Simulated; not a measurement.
A structure of (Nb,W) alloy cell Nb9W (body-centred cubic start) off equilibrium:

```xyz
20
Lattice="6.6170 0.0001 -3.3085 3.3084 -6.6172 -0.0001 -3.3087 -0.0002 -6.6174" Properties=species:S:1:pos:R:3 pbc="T T T"
Nb     4.9484    -4.9463    -8.2528
Nb     0.0455    -3.2847    -6.6048
Nb     1.6732    -1.6706    -8.2270
Nb     1.6678    -4.9172    -4.9791
W      3.3100    -3.3057    -6.6123
Nb     4.9512    -4.9758    -4.9782
Nb    -1.6361    -1.6635    -4.9546
Nb     0.0113     0.0127    -6.6022
Nb    -0.0184    -3.2996    -3.3172
W      1.6525    -1.6573    -4.9681
Nb     3.2946    -0.0459    -6.6013
Nb     1.6556    -4.9603    -1.6552
Nb     3.2893    -3.2924    -3.3534
Nb     4.9169    -1.6784    -4.9756
Nb     4.9776    -4.9457    -1.6414
Nb     6.6185    -3.3043    -3.2793
Nb     0.0141    -0.0168    -3.3275
Nb     1.6527    -1.6586    -1.6836
Nb     3.2936    -0.0171    -3.3215
Nb    -0.0015    -0.0026     0.0008
```

Method: PBE (plane waves to 420 eV, PAW). Scalar-relativistic, without spin–orbit coupling; the runs are not spin-polarised. Its k-point mesh 5×5×5, Fermi–Dirac width 0.05 eV.

### Question
What forces act on the atoms (eV/Å, in the order given), and what is the pressure?

### Answer
```json
[
 {"atom": "Nb1", "Fx": "0.079", "Fy": "-0.058", "Fz": "-0.013"},
 {"atom": "Nb2", "Fx": "-0.209", "Fy": "-0.032", "Fz": "0.021"},
 {"atom": "Nb3", "Fx": "-0.015", "Fy": "0.027", "Fz": "-0.230"},
 {"atom": "Nb4", "Fx": "-0.009", "Fy": "-0.264", "Fz": "0.019"},
 {"atom": "W5", "Fx": "-0.121", "Fy": "0.110", "Fz": "0.145"},
 {"atom": "Nb6", "Fx": "-0.040", "Fy": "0.188", "Fz": "-0.007"},
 {"atom": "Nb7", "Fx": "-0.220", "Fy": "-0.051", "Fz": "0.045"},
 {"atom": "Nb8", "Fx": "0.040", "Fy": "-0.188", "Fz": "0.007"},
 {"atom": "Nb9", "Fx": "0.220", "Fy": "0.051", "Fz": "-0.045"},
 {"atom": "W10", "Fx": "0.121", "Fy": "-0.110", "Fz": "-0.145"},
 {"atom": "Nb11", "Fx": "0.009", "Fy": "0.264", "Fz": "-0.019"},
 {"atom": "Nb12", "Fx": "-0.045", "Fy": "-0.015", "Fz": "-0.030"},
 {"atom": "Nb13", "Fx": "0.015", "Fy": "-0.027", "Fz": "0.230"},
 {"atom": "Nb14", "Fx": "0.209", "Fy": "0.032", "Fz": "-0.021"},
 {"atom": "Nb15", "Fx": "0.040", "Fy": "0.016", "Fz": "-0.002"},
 {"atom": "Nb16", "Fx": "-0.043", "Fy": "-0.011", "Fz": "-0.248"},
 {"atom": "Nb17", "Fx": "-0.079", "Fy": "0.058", "Fz": "0.013"},
 {"atom": "Nb18", "Fx": "0.043", "Fy": "0.011", "Fz": "0.248"},
 {"atom": "Nb19", "Fx": "-0.040", "Fy": "-0.016", "Fz": "0.002"},
 {"atom": "Nb20", "Fx": "0.045", "Fy": "0.015", "Fz": "0.030"}
]
```

Pressure: -2.29 GPa.
